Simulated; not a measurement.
## AlN under a change: tensor shear ε_yz = +3.77 %

Take AlN in the zinc blende structure (space group F-43m, No. 216; a = 4.378 Å) as the base. Axes: x, y, z lie along the cube axes.

The change: tensor shear ε_yz = +3.77 % (engineering shear γ = 0.0754); the atoms relax in the strained cell.

The values are results of an electronic-structure code, PBEsol, PAW, cutoff 420 eV, scalar-relativistic without spin-orbit coupling, not measurements. k-mesh 13×13×13 (Γ-centred); smearing 0.05 eV (Fermi–Dirac).

The space group changes from F-43m (No. 216) to Imm2 (No. 44) and the shortest interatomic distance falls by 2.0 pm to 187.6 pm. The energy grows by 33 meV/atom and the band gap shrinks by 0.50 eV (3.19 eV → 2.69 eV). The gap character comes out as indirect, Γ → X and the smallest direct gap decreases by 0.47 eV, from 4.06 eV to 3.59 eV. The valence-band top at Γ (three highest levels, from the VBM) is 0.00, -0.38, -0.65 eV and the valley order (the lowest conduction-band minima on the path, energy above the VBM, named in the base's zone) changes from X along ⟨100⟩ 3.19 eV; Γ 4.06 eV to X along [100] 2.69 eV; X along [001] 2.81 eV; Γ 3.59 eV. The stress (xx, yy, zz, yz, xz, xy; compression positive) is (-0.39, 0.72, 0.72, -13.60, 0.00, 0.00) GPa.

Final structure:

```
CELL_PARAMETERS angstrom
      0.00000     2.27137     2.27137
      2.18885     0.08252     2.18885
      2.18885     2.18885     0.08252
ATOMIC_POSITIONS crystal
  N  0.74470 0.75530 0.75530
  Al 0.00530 0.99470 0.99470
```

No phonon test of stability was made. This is not the structure that AlN has at room temperature and ambient pressure. k-point labels follow each cell's own Brillouin zone.
